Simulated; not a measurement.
Consider the following.

```yaml
crystal:
  lattice:
    - [3.34778, 0.00000, 0.00000]
    - [0.00000, 3.34778, 0.00000]
    - [1.67389, -1.67389, 2.34256]
  atoms:
    - { symbol: F, position: [0.00000, 0.00000, 0.00000] }
    - { symbol: Na, position: [0.50000, 0.50000, 0.00000] }
```

No spin polarisation.

Level of theory: PBE/PAW, no spin-orbit coupling. k-mesh 12×12×12 (Γ-centred); smearing 0.05 eV (Fermi–Dirac).

Predict the in-plane stress, gap character and electron mass.

The mean in-plane stress (compression positive) comes out as -0.7 GPa and the gap character comes out as direct at Γ. The electron mass is 0.57 mₑ (at Γ).

The cells carry an imposed strain or load. Masses are band curvatures over ±0.01 Å⁻¹ around the edge. Stability against distortions was not tested. The cell was made from NaF in the rock salt structure (space group Fm-3m, No. 225) by this change: biaxial strain +0.70 %, plane normal [001], relaxed out of plane.
